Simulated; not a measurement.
Start from Mn2Ge (space group P6_3/mmc, No. 194; ferromagnetic; a cell from a computed database, its experimental status unchecked).

```xyz
6
Lattice="4.1096 0.0000 0.0000 -2.0548 3.5590 0.0000 0.0000 0.0000 4.9748" Properties=species:S:1:pos:R:3 pbc="T T T"
Mn     0.0000     0.0000     2.4874
Mn     0.0000     0.0000     0.0000
Mn     2.0548     1.1863     1.2437
Mn     0.0000     2.3727     3.7311
Ge     2.0548     1.1863     3.7311
Ge     0.0000     2.3727     1.2437
```

Cartesian axes are those of the cell as printed.

The values are results of PBEsol (plane waves to 420 eV, PAW, no SOC), not measurements.

Strains are applied to the cell and any free atomic positions relax; under biaxial strain the out-of-plane vector relaxes too.

One change was made to it. Results:

| quantity | base | after |
|---|---|---|
| pressure (mean of the normal stresses, compression positive) | 0.0 GPa | -1.0 GPa |
| volume per atom | 12.13 Å³ | 12.20 Å³ |
| magnetic state | ferromagnetic | ferromagnetic |

Question: Which change produced these results?
A. biaxial strain +2.00 %, plane normal [001], relaxed out of plane
B. biaxial strain +0.35 %, plane normal [001], relaxed out of plane
C. uniaxial strain ε_xx = +5.53 %

Answer: B, biaxial strain +0.35 %, plane normal [001], relaxed out of plane. For comparison, the pressure in the other runs: uniaxial strain ε_xx = +5.53 % gives -7.6 GPa; biaxial strain +2.00 %, plane normal [001], relaxed out of plane gives -5.4 GPa.

Other magnetic orders, which the real material may have, were not ruled out. Without a gap, meshes like the base's 13×13×10 leave anisotropic stresses uncertain by several tenths of a GPa, and small strain energies with them. No phonon test of stability was made.

The program is a first-principles code.
